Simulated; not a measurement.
Take YN in the rock salt structure (space group Fm-3m, No. 225; a = 4.8957 Å) as the base. Axes: x, y, z lie along the cube axes.

Level of theory: r2SCAN (PAW; 500 eV plane waves; without spin-orbit coupling).

A first run, uniaxial strain ε_zz = −1.10 %, gives secant values C11 ≈ 360 GPa and C12 ≈ 88 GPa from its stress. A second run applies uniaxial stress, 5 GPa compression along x.

Question: What does linear elasticity predict for Young's modulus in the second run, and what does the run give?

Answer: Linear elasticity: (C11 − C12)(C11 + 2 C12)/(C11 + C12) = 330 GPa. The run gives 330 GPa; any difference comes from nonlinear terms at these strains and numerical noise.

Beyond what the load breaks, stability against distortions was not tested.
